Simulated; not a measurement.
# PdI2 (Pnnm, No. 58, 6 atoms in the cell; start mp-569017; a measured phase of this formula has another space group)

These are r²SCAN-D4 (plane waves, PAW) values and carry that method's errors.

Numerical settings: plane-wave cutoff 500 eV, 6×6×10 k mesh (along the axes of the cell as run), gaussian smearing 0.02 eV, scalar-relativistic PAW data made under PBE.

Cell (relaxed at this level):

```cif
data_I4Pd2
_chemical_formula_sum 'Pd2 I4'
_space_group_name_H-M_alt 'Pnnm'
_space_group_IT_number 58
_space_group_name_Hall '-P 2 2n'
_cell_length_a 6.74136
_cell_length_b 7.87031
_cell_length_c 3.86979
_cell_angle_alpha 90.000
_cell_angle_beta 90.000
_cell_angle_gamma 90.000
loop_
_space_group_symop_operation_xyz
  'x, y, z'
  '-x, -y, -z'
  '-x, -y, z'
  'x, y, -z'
  'x+1/2, -y+1/2, -z+1/2'
  '-x+1/2, y+1/2, z+1/2'
  '-x+1/2, y+1/2, -z+1/2'
  'x+1/2, -y+1/2, z+1/2'
loop_
_atom_site_label
_atom_site_type_symbol
_atom_site_symmetry_multiplicity
_atom_site_Wyckoff_symbol
_atom_site_fract_x
_atom_site_fract_y
_atom_site_fract_z
_atom_site_occupancy
Pd1 Pd 2 a 0.00000 0.00000 0.00000 1
I1 I 4 g 0.29214 0.35904 0.00000 1
```

```yaml
band_gap: 0.78 eV (on the SCF k mesh)
```

Note: the relaxation could not lower the start's symmetry, so the cell can be a saddle point above a distorted one.

Spin–orbit coupling is not included; with these elements it can move the gap by several tenths of an eV or more.

The computed numbers hold no vibrational or temperature effects.

The result took roughly 9 core-minutes.

A start named mp-… is a Materials Project structure, which need not be a measured phase.
